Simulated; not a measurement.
Consider Cs₂AgBiBr₆ (space group Fm-3m, No. 225).

```
CELL_PARAMETERS angstrom
      0.00000     5.73955     5.73955
      5.73955     0.00000     5.73955
      5.73955     5.73955     0.00000
ATOMIC_POSITIONS crystal
  Bi 0.00000 0.00000 0.00000
  Ag 0.50000 0.50000 0.50000
  Cs 0.25000 0.25000 0.25000
  Cs 0.75000 0.75000 0.75000
  Br 0.25134 0.74866 0.25134
  Br 0.25134 0.74866 0.74866
  Br 0.74866 0.25134 0.74866
  Br 0.74866 0.25134 0.25134
  Br 0.25134 0.25134 0.74866
  Br 0.74866 0.74866 0.25134
```

Cartesian axes are those of the cell as printed.

Computed with Kohn–Sham DFT with the PBE functional, run with PAW and 420 eV plane waves, no spin-orbit coupling.

For the base:

The smallest direct gap comes out as 2.30 eV. The band gap is 1.33 eV. The hole mass is 0.21 mₑ along k, 0.82 mₑ across (at X).

It is then changed as follows: the cell is compressed by 2.25 % along z with no lateral relaxation; the atoms relax in the strained cell.

Problem. What does the calculation give for the smallest direct gap after the change?

Solution. The smallest direct gap grows by 0.04 eV to 2.34 eV.

Problem. Estimate the effect on the band gap.

Solution. The band gap shrinks by 0.130 eV, from 1.33 eV to 1.19 eV.

Problem. Predict the new hole mass.

Solution. The hole mass becomes 0.19 mₑ along k, 0.65 mₑ across (at X) (base: 0.21 mₑ along k, 0.82 mₑ across (at X)).

Problem. Estimate the effect on the largest internal atomic displacement.

Solution. The largest internal atomic displacement is 0.038 Å.

Spin-orbit coupling, missing from the scalar runs, can matter with Bi. Masses are band curvatures over ±0.01 Å⁻¹ around the edge. Along k means along the line from Γ to the band edge. No phonon test of stability was made.
